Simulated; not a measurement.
# Convergence study of the k-point mesh for a (100) slab of YB2 (cut from a parent of space group no. 191; 9 atoms in the cell)

```yaml
crystal:
  lattice:
    - [3.31734, 0.00000, 0.00000]
    - [0.00000, 3.88181, 0.00000]
    - [0.00000, 0.00000, 21.66109]
  atoms:
    - { symbol: Y, position: [0.25000, 0.00000, 0.36737] }
    - { symbol: B, position: [0.75000, 0.50000, 0.41158] }
    - { symbol: B, position: [0.75000, 0.50000, 0.32316] }
    - { symbol: Y, position: [0.75000, 0.00000, 0.50000] }
    - { symbol: B, position: [0.25000, 0.50000, 0.54421] }
    - { symbol: B, position: [0.25000, 0.50000, 0.45579] }
    - { symbol: Y, position: [0.25000, 0.00000, 0.63263] }
    - { symbol: B, position: [0.75000, 0.50000, 0.67684] }
    - { symbol: B, position: [0.75000, 0.50000, 0.58842] }
```

Computed with LDA (PW92), default PAW files made with PBE (plane waves).

Base settings: basis.ecutwfc = 420 eV; kpoints.mp_grid.grid = 9 8 1; hamiltonian.xc = lda; hamiltonian.pseudopotentials = {kind: paw} (the program's default PAW files); scf.occupations.method = fermi_dirac; scf.occupations.width = 0.1 eV.

Only quantities that move along the ladder and can be compared are tabulated.

The count of work is k-points × plane waves × bands × iterations; it is no time. Core times come from one kind of shared machine, to one figure; runs under 30 s give none.

The starting cell comes from a database of computed structures (which also holds hypothetical and non-ambient phases and stackings), without a prior relaxation at this level. The slab is cut from that crystal, and its faces are unrelaxed. Its lattice was rescaled by up to half a per cent. Spin polarisation is off, though cut faces can carry moments; the slab shows no gap. In the base run, forces exceed 1 eV/Å.

```csv
kpoints.mp_grid.grid,free energy less the last step's (meV/atom),largest difference of a force vector from the last step's (eV/Å),count of work / last,core time / last (rough)
2 2 1,3.75,0.857,0.031,–
3 2 1,17.98,0.353,0.027,–
3 3 1,13.21,0.197,0.027,–
4 3 1,9.43,0.120,0.041,–
4 4 1,5.84,0.115,0.054,–
5 4 1,-5.49,0.054,0.054,–
5 5 1,-1.89,0.085,0.054,–
6 5 1,-5.10,0.103,0.071,–
7 6 1,-0.38,0.042,0.095,–
9 7 1,-0.52,0.015,0.12,–
9 8 1,-0.34,0.025,0.15,–
10 9 1,-0.27,0.023,0.18,–
12 10 1,0.12,0.014,0.25,–
14 12 1,-0.09,0.005,0.33,–
16 14 1,0.08,0.003,0.43,0.5
19 16 1,0.03,0.002,0.54,–
22 19 1,-0.01,0.000,0.71,0.7
26 22 1,0.00,0.000,1.0,1
```

Coarsest kpoints.mp_grid.grid that holds the forces within 0.01 eV/Å of the last step, with all finer ones: 14 12 1, at 0.33 of the last step's count of work; the step before is off by 0.014 eV/Å.

Coarsest kpoints.mp_grid.grid that holds the free energy within 1 meV/atom of the last step, with all finer ones: 7 6 1, at 0.095 of the last step's count of work; the step before is off by 5.1 meV/atom.

Keys are those of the program.
